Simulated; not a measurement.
# BN, element substitutions

Start from BN in the h-BN type structure (space group P6_3/mmc, No. 194).

```
BN
1.0
    2.50046     0.00000     0.00000
   -1.25023     2.16546     0.00000
    0.00000     0.00000     6.41170
B N
2 2
Cartesian
  0.00000   1.44364   1.60293
  1.25023   0.72182   4.80878
  0.00000   1.44364   4.80878
  1.25023   0.72182   1.60293
```

Each row replaces one element on all its sites; the cell is relaxed within the parent's symmetry, which keeps the layers flat and the atoms on their sites.

The values are results of Kohn–Sham DFT with the PBEsol-D3(BJ) functional, run with PAW and 420 eV plane waves, scalar-relativistic without spin-orbit coupling, not measurements.

```
variant     density   c/a ratio
-------  ----------  ----------
base     2.37 g/cm³       2.564
B → P    2.72 g/cm³       1.999
B → As   (withheld)  (withheld)
N → C    2.62 g/cm³  (withheld)
```

Question: Some entries are withheld; estimate them.

Answer: 
- B → As, density: 5.38 g/cm³
- B → As, c/a ratio: 1.222
- N → C, c/a ratio: 1.661

Swap products start from the parent's structure and symmetry; they can be hypothetical, and stability was not tested.
